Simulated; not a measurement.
Band offsets of CdO less CaO at a (110) junction, both in the rock salt type on the lattice of CdO, plain interfaces, from a superlattice of 11 CaO and 7 CdO layers relaxed at PBE. Every level ran on that geometry; hybrids on coarser meshes.

Methods: PBE (plane waves to 420 eV, PAW); HSE06 (plane waves to 420 eV, PAW); HSE06 with spin-orbit coupling (plane waves to 420 eV, PAW). Geometries and values that name no level are of the first. Values not marked SOC have no spin–orbit coupling; PBE gaps are too small against experiment. Its k-point mesh 9×7×1, Fermi–Dirac width 0.01 eV. HSE06 ran on meshes of its own (6×4×6, 5×4×1, 5×4×5); its edges and gaps are taken over the mesh and over extra points off it, mostly where PBE has its edges.

```tsv
level	valence offset (eV)	conduction offset (eV)	alignment
HSE06	+0.37	-4.09	type I
HSE06+SOC	+0.38	-4.08	type I
```

Q: Why is there no PBE row?

A: PBE wrongly makes CdO a semimetal: its conduction band minimum, at Γ, lies 0.49 eV below its valence band maximum, elsewhere in the zone. With no gap in the CdO layer, a PBE line-up can't be trusted.
